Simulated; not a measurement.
Consider Cs2AgBiBr6 (space group Fm-3m, No. 225; a = 11.4769 Å). Axes: x, y, z lie along the cube axes.

Method: DFT with PBE, PAW potentials and a 420 eV plane-wave cutoff, without spin-orbit coupling, earlier PAW set.

Before the change:

```
Quantity               Value
-------------------  -------
Band gap             1.33 eV
Smallest direct gap  2.31 eV
```

Perturbation: tensor shear ε_xy = +2.65 % (engineering shear γ = 0.0530); the atoms relax in the strained cell.

Question: What does the calculation give for the energy relative to the base, band gap, largest internal atomic displacement, stress and smallest direct gap after the change?

Answer: The energy goes up by 2.2 meV/atom; the band gap shrinks by 0.03 eV, from 1.33 eV to 1.30 eV; the largest internal atomic displacement comes out as 0.027 Å; the stress (xx, yy, zz, yz, xz, xy; compression positive) comes out as (0.04, 0.04, 0.00, 0.00, 0.00, -0.36) GPa; the smallest direct gap shrinks by 0.06 eV (2.31 eV → 2.25 eV).

Spin-orbit coupling, missing from the scalar runs, can matter with Bi. Stability against distortions was not tested.
